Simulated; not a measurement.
# What two layers a cell, second shifted by a/√3 one way, start P-3m1 does to PbI2

Take PbI₂ in the CdI2 type structure (space group P-3m1, No. 164; a = 4.560 Å, c = 7.054 Å) as the base.

The change: the layers are restacked (two layers a cell, second shifted by a/√3 one way, start P-3m1; a/√3 is a third of the long diagonal of a hexagonal layer's cell, and shifts in brackets are in units of the in-plane vectors) and relaxed.

Level of theory: DFT with r2SCAN+rVV10, PAW potentials and a 500 eV plane-wave cutoff, spin-orbit coupling left out. Settings: 8×8×3 k-points, 0.05 eV Fermi–Dirac smearing, for the changed cell.

| quantity | base | changed | shift |
|---|---|---|---|
| volume per atom | 42.34 Å³ | 44.86 Å³ | +2.52 Å³ |
| density | 6.03 g/cm³ | 5.69 g/cm³ | -0.34 g/cm³ |
| shortest interatomic distance | 3.236 Å | 3.234 Å | -0.0014 Å |
| energy relative to the base (σ→0) | 0 meV/atom | +15 meV/atom | +15 meV/atom |
| band gap | 2.58 eV | 2.69 eV | +0.11 eV |
| gap character (in this cell's own zone, which can be folded) | – | indirect, K–Γ (83 % along) → Γ | – |

With I and Pb present, leaving out spin-orbit coupling can change the band edges. Stability against distortions was not tested.
